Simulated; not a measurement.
Si (diamond structure), cut as (110) film, 2 layers, monohydride; geometry relaxed with PBE. The relaxation kept the symmetry of its start, so a lower minimum of less symmetry isn't excluded. The in-plane lattice is held at the bulk value. With PBE the gap on the k-mesh of the run is 2.15 eV. k-points: Γ-centred 5×7×1 mesh; occupations: Fermi-Dirac, 0.020 eV; spin polarisation not allowed. Spin-orbit coupling is left out.

Task: What gap does the program with HSE06 give on the same geometry and mesh?

Result: 2.86 eV, wider by 0.71 eV.
